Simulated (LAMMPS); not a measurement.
Symmetric tilt boundaries about [001] in CoAl (CsCl type) at 0 K, each the lowest of many starting structures.

Level of theory: classical force field (static), pair style eam/alloy, file CoAl.eam.alloy; code LAMMPS.

| rotation (°) | energy | Σ | excess volume | plane |
|---|---|---|---|---|
| 22.6 | 1.02 J/m² | 13 | 0.28 Å | (510) |
| 28.1 | 1.05 J/m² | 17 | 0.39 Å | (410) |
| 36.9 | 1.13 J/m² | 5 | 0.39 Å | (310) |
| 53.1 | 1.03 J/m² | 5 | 0.35 Å | (210) |
| 67.4 | 1.04 J/m² | 13 | 0.31 Å | (320) |
| 73.7 | 0.987 J/m² | 25 | 0.24 Å | (430) |

Caution (row 28.1): the lowest energy was reached by under three starts, so a lower structure may have been missed.

The cells for (410), (210) and (320) hold one more Co atom than Al; the others are stoichiometric. Where the boundary itself is off stoichiometry, its energy depends on the chemical potentials chosen for Co and Al, so small differences between these rows and the others don't give a firm ranking.
